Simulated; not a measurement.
## A computed series for Co3W: magnetic orders

Take Co$_{3}$W (space group P6_3/mmc, No. 194; weakly magnetic (sensitive to the mesh)) as the base.

```
CELL_PARAMETERS angstrom
      5.04564     0.00000     0.00000
     -2.52282     4.36965     0.00000
      0.00000     0.00000     4.04459
ATOMIC_POSITIONS crystal
  Co 0.83828 0.67657 0.25000
  Co 0.16172 0.32343 0.75000
  Co 0.16172 0.83828 0.75000
  Co 0.83828 0.16172 0.25000
  Co 0.32343 0.16172 0.25000
  Co 0.67657 0.83828 0.75000
  W  0.33333 0.66667 0.25000
  W  0.66667 0.33333 0.75000
```

Each start is relaxed in cell and atoms; arrows give the starting signs on the magnetic atoms.

Level of theory: plane-wave PAW DFT at the PBEsol level (unnamed code 420 eV), spin-orbit coupling left out.

```csv
variant,c/a ratio,shortest interatomic distance
base,0.802,2.448 Å
"↑↑↑↓↓↓ start, q = (0, 0, 0), 8 atoms",0.802,2.448 Å
"↑↓↓↑↑↓ start, q = (0, 0, 0), 8 atoms",0.802,2.448 Å
"↑↓↑↓↑↓ start, q = (0, 0, 0), 8 atoms",0.802,2.448 Å
non-magnetic,0.801,2.444 Å
```

Other magnetic orders, which the real material may have, were not ruled out. Stability against distortions was not tested. The base is weakly ferromagnetic, with about 0.3 μB on each Co. All three antiparallel starts lost their order and ended in this same state, so their rows repeat the base and don't describe antiferromagnetic orders. Spin-polarised in the final run: ↑↑↑↓↓↓ start, q = (0, 0, 0), 8 atoms, base, ↑↓↓↑↑↓ start, q = (0, 0, 0), 8 atoms and ↑↓↑↓↑↓ start, q = (0, 0, 0), 8 atoms; the other runs are not.
